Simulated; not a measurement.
# Response to strain in hypothetical rock salt ZnS

Consider ZnS in the rock salt structure (space group Fm-3m, No. 225; a = 5.0181 Å; a hypothetical phase, not in the database extracts checked; relaxed with 0.1 eV smearing). Axes: x, y, z lie along the cube axes.

Strains are applied to the cell and any free atomic positions relax.

Levels (PAW): PBEsol (420 eV, no spin-orbit coupling); r2SCAN (500 eV, without spin-orbit coupling).

Pressures by level, all at the geometries relaxed with PBEsol:

```tsv
case	PBEsol	r2SCAN
base	0.0 GPa	–
tensor shear ε_yz = +2.93 %	0.1 GPa	…
strain tensor (xx, yy, zz, yz, xz, xy) = (+0.28, −0.03, +1.09, −0.09, −0.29, −1.18) %	-1.2 GPa	…
```

**Question.** What belongs in the blanks?

**Answer.** 
- tensor shear ε_yz = +2.93 %, r2SCAN: 2.8 GPa
- strain tensor (xx, yy, zz, yz, xz, xy) = (+0.28, −0.03, +1.09, −0.09, −0.29, −1.18) %, r2SCAN: 1.3 GPa

Single points use the geometry relaxed with PBEsol. Their cutoffs differ, which shifts pressures a little. No phonon test of stability was made. The base started in Pnma and relaxed to Fm-3m at this level. All final runs are without spin polarisation.
